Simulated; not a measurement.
A structure of O2Si (orthorhombic, Pbcn but for a tiny polar distortion, the dense seifertite type with six-coordinate Si, 24-atom cell) off equilibrium:

```
CELL_PARAMETERS angstrom
      0.00000     4.11595     4.52240
      0.00000    -4.11595     4.52240
      5.06560    -4.11595     0.00000
ATOMIC_POSITIONS crystal
  Si 0.27690 0.92742 0.09954
  Si 0.77690 0.42742 0.09954
  Si 0.17742 0.52690 0.90046
  Si 0.67742 0.02690 0.90046
  Si 0.67736 0.02695 0.40046
  Si 0.17736 0.52696 0.40046
  Si 0.77696 0.42736 0.59954
  Si 0.27696 0.92736 0.59954
  O  0.38012 0.99347 0.36800
  O  0.88012 0.49347 0.36800
  O  0.24347 0.63012 0.63200
  O  0.74347 0.13012 0.63200
  O  0.51212 0.36147 0.13200
  O  0.01212 0.86147 0.13200
  O  0.11147 0.26212 0.86800
  O  0.61147 0.76212 0.86800
  O  0.84287 0.69223 0.63192
  O  0.34287 0.19222 0.63192
  O  0.94222 0.09287 0.36808
  O  0.44223 0.59287 0.36808
  O  0.21095 0.82414 0.86808
  O  0.71095 0.32414 0.86808
  O  0.57414 0.96095 0.13192
  O  0.07414 0.46095 0.13192
```

Method: r2SCAN (plane waves to 500 eV, PAW). No spin–orbit coupling. Its k-point mesh 4×4×4, Fermi–Dirac width 0.01 eV.

### Question
What forces act on the atoms (eV/Å, in the order given), and what is the pressure?

### Answer
| atom | Fx | Fy | Fz |
|---|---|---|---|
| Si1 | -0.082 | 0.010 | 0.002 |
| Si2 | -0.082 | 0.010 | 0.002 |
| Si3 | 0.082 | -0.010 | 0.002 |
| Si4 | 0.082 | -0.010 | 0.002 |
| Si5 | 0.082 | 0.010 | 0.002 |
| Si6 | 0.082 | 0.010 | 0.002 |
| Si7 | -0.082 | -0.010 | 0.002 |
| Si8 | -0.082 | -0.010 | 0.002 |
| O9 | 0.008 | 0.155 | 0.061 |
| O10 | 0.008 | 0.155 | 0.061 |
| O11 | -0.008 | -0.155 | 0.061 |
| O12 | -0.008 | -0.155 | 0.061 |
| O13 | -0.008 | 0.155 | 0.061 |
| O14 | -0.008 | 0.155 | 0.061 |
| O15 | 0.008 | -0.155 | 0.061 |
| O16 | 0.008 | -0.155 | 0.061 |
| O17 | -0.005 | 0.155 | -0.063 |
| O18 | -0.005 | 0.155 | -0.063 |
| O19 | 0.005 | -0.155 | -0.063 |
| O20 | 0.005 | -0.155 | -0.063 |
| O21 | 0.005 | 0.155 | -0.063 |
| O22 | 0.005 | 0.155 | -0.063 |
| O23 | -0.005 | -0.155 | -0.063 |
| O24 | -0.005 | -0.155 | -0.063 |

Pressure: -8.64 GPa.
